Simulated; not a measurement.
A structure of (BaTiO3)9/(NaTaO3)1 cubic perovskite (001) superlattice on NaTaO3 (BaTiO3 and NaTaO3 held in this type, which need not be the stable form; untilted, as the cell's symmetry holds it, where a distortion can lie lower) off equilibrium:

```xyz
50
Lattice="3.9770 0.0000 0.0000 0.0000 3.9770 0.0000 0.0000 0.0000 40.6878" Properties=species:S:1:pos:R:3 pbc="T T T"
Ba     0.0000     0.0000     0.0000
O      1.9885     1.9885     0.0000
Ti     1.9885     1.9885     2.0395
O      1.9885     0.0000     2.0395
O      0.0000     1.9885     2.0395
Ba     0.0000     0.0000     4.0790
O      1.9885     1.9885     4.0790
Ti     1.9885     1.9885     6.1185
O      1.9885     0.0000     6.1185
O      0.0000     1.9885     6.1185
Ba     0.0000     0.0000     8.1579
O      1.9885     1.9885     8.1579
Ti     1.9885     1.9885    10.1974
O      1.9885     0.0000    10.1974
O      0.0000     1.9885    10.1974
Ba     0.0000     0.0000    12.2369
O      1.9885     1.9885    12.2369
Ti     1.9885     1.9885    14.2764
O      1.9885     0.0000    14.2764
O      0.0000     1.9885    14.2764
Ba     0.0000     0.0000    16.3159
O      1.9885     1.9885    16.3159
Ti     1.9885     1.9885    18.3554
O      1.9885     0.0000    18.3554
O      0.0000     1.9885    18.3554
Ba     0.0000     0.0000    20.3948
O      1.9885     1.9885    20.3948
Ti     1.9885     1.9885    22.4343
O      1.9885     0.0000    22.4343
O      0.0000     1.9885    22.4343
Ba     0.0000     0.0000    24.4738
O      1.9885     1.9885    24.4738
Ti     1.9885     1.9885    26.5133
O      1.9885     0.0000    26.5133
O      0.0000     1.9885    26.5133
Ba     0.0000     0.0000    28.5528
O      1.9885     1.9885    28.5528
Ti     1.9885     1.9885    30.5923
O      1.9885     0.0000    30.5923
O      0.0000     1.9885    30.5923
Ba     0.0000     0.0000    32.6317
O      1.9885     1.9885    32.6317
Ti     1.9885     1.9885    34.6712
O      1.9885     0.0000    34.6712
O      0.0000     1.9885    34.6712
Na     0.0000     0.0000    36.6852
O      1.9885     1.9885    36.6852
Ta     1.9885     1.9885    38.6738
O      1.9885     0.0000    38.6738
O      0.0000     1.9885    38.6738
```

The numbers are results of PBE (plane waves to 420 eV, PAW), not measurements. Scalar-relativistic, without spin–orbit coupling; the runs are not spin-polarised. Its k-point mesh 9×9×1, Fermi–Dirac width 0.05 eV.

Problem. What forces act on the atoms (eV/Å, in the order given), and what is the pressure?

Solution. 
```
atom     Fx     Fy      Fz
----  -----  -----  ------
Ba1   0.000  0.000   0.774
O2    0.000  0.000   0.535
Ti3   0.000  0.000   1.126
O4    0.000  0.000  -0.322
O5    0.000  0.000  -0.322
Ba6   0.000  0.000   0.225
O7    0.000  0.000  -0.458
Ti8   0.000  0.000   0.484
O9    0.000  0.000  -0.150
O10   0.000  0.000  -0.150
Ba11  0.000  0.000   0.169
O12   0.000  0.000  -0.334
Ti13  0.000  0.000   0.408
O14   0.000  0.000  -0.123
O15   0.000  0.000  -0.123
Ba16  0.000  0.000   0.156
O17   0.000  0.000  -0.316
Ti18  0.000  0.000   0.398
O19   0.000  0.000  -0.119
O20   0.000  0.000  -0.119
Ba21  0.000  0.000   0.154
O22   0.000  0.000  -0.314
Ti23  0.000  0.000   0.397
O24   0.000  0.000  -0.119
O25   0.000  0.000  -0.119
Ba26  0.000  0.000   0.153
O27   0.000  0.000  -0.313
Ti28  0.000  0.000   0.397
O29   0.000  0.000  -0.119
O30   0.000  0.000  -0.119
Ba31  0.000  0.000   0.154
O32   0.000  0.000  -0.313
Ti33  0.000  0.000   0.396
O34   0.000  0.000  -0.119
O35   0.000  0.000  -0.119
Ba36  0.000  0.000   0.160
O37   0.000  0.000  -0.306
Ti38  0.000  0.000   0.379
O39   0.000  0.000  -0.130
O40   0.000  0.000  -0.130
Ba41  0.000  0.000   0.341
O42   0.000  0.000  -0.198
Ti43  0.000  0.000  -0.393
O44   0.000  0.000   0.096
O45   0.000  0.000   0.096
Na46  0.000  0.000  -0.895
O47   0.000  0.000   2.599
Ta48  0.000  0.000  -4.953
O49   0.000  0.000   0.798
O50   0.000  0.000   0.798
```

Pressure: 1.31 GPa.
